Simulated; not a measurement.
**Li: x(K) = 0.25, 4 atoms, R-3m**

The parent structure is Li in the bcc (W type) structure (space group Im-3m, No. 229; a = 3.4775 Å).

The other end (x = 1) is K in the bcc (W type) structure (space group Im-3m, No. 229): 76.40 Å³/atom, gap zero.

The change: K replaces 25.0 % of the Li, ordered in a cell of 4 atoms (starting symmetry R-3m) and fully relaxed.

Calculations: r2SCAN (PAW; 500 eV plane waves; no spin-orbit coupling). k-mesh 14×14×14 (Γ-centred); smearing 0.05 eV (Fermi–Dirac), for the changed cell.

```json
[
 {"quantity": "volume per atom", "base": "21.03 Å³", "changed": "32.72 Å³", "shift": "+11.69 Å³"},
 {"quantity": "density", "base": "0.55 g/cm³", "changed": "0.76 g/cm³", "shift": "+0.21 g/cm³"},
 {"quantity": "shortest interatomic distance", "base": "3.012 Å", "changed": "3.484 Å", "shift": "+0.472 Å"},
 {"quantity": "band gap", "base": "zero", "changed": "zero", "shift": "–"},
 {"quantity": "mixing energy (to 0.01 eV only: unlike meshes or grids)", "base": "–", "changed": "+0.18 eV/atom", "shift": "–"},
 {"quantity": "deviation of the volume from the linear (Vegard-type) interpolation", "base": "–", "changed": "-6.2 %", "shift": "–"}
]
```

These are small ordered cells, not random alloys; other orderings at the same x differ. Whether these cells are dynamically stable was not tested.
